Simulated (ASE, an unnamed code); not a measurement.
ZnSiP2 (chalcopyrite), cell Zn16Si16P32, started from the crystal [in the CHGNet run: it stayed crystalline; mean temperature 292 K (target 300 K); density 3.30 g/cm³, volume +3 % from the start crystal's], 300 K. 6 frames were taken from MD with the machine-learned potential CHGNet 0.3.0 (ASE) and computed both with the unnamed code with PBE and with the machine-learned potential CHGNet 0.3.0.

- plane-wave cutoff = 420 eV
- k-points = Γ only
- Fermi-Dirac width = 0.026 eV
- spin = not polarised; no spin-orbit coupling

The cell was prepared with CHGNet: settle: 800 steps of 2.0 fs, 300 K, Langevin with a Berendsen-type barostat every 10 steps; hold: 300 steps, 300 K, NVT (Langevin) at the mean cell. A crystal that survives a few picoseconds in a small periodic cell needn't be the stable phase at this temperature. On the run's last frame a denser k-mesh moved the forces by 0.069 eV/Å rms, the static pressure by -0.48 GPa and the free energy by -68 meV/atom, which is about how far such values are converged.

Question: Is the potential accurate for this state? Give its errors.

Answer: 
| Quantity | Value |
|---|---|
| rms force component in DFT | 0.77 eV/Å |
| rms force difference, CHGNet less DFT | 0.438 eV/Å |
| relative force difference | 57 % |
| slope of CHGNet against DFT forces | 0.44 |
| rms difference of relative energies | 3.0 meV/atom |
| spread of DFT energies over the frames | 5.3 meV/atom |
| static pressure, CHGNet less DFT | -0.38 GPa |
| force difference by element | P 0.463, Si 0.517, Zn 0.270 eV/Å |
Forces are off by 57 % of their rms size. The potential was trained on another code's PBE and PBE+U relaxation paths of database crystals (MPtrj), so part of the difference is that of settings: a denser k-mesh moves the DFT forces of one frame by 0.069 eV/Å rms and its pressure by -0.48 GPa.
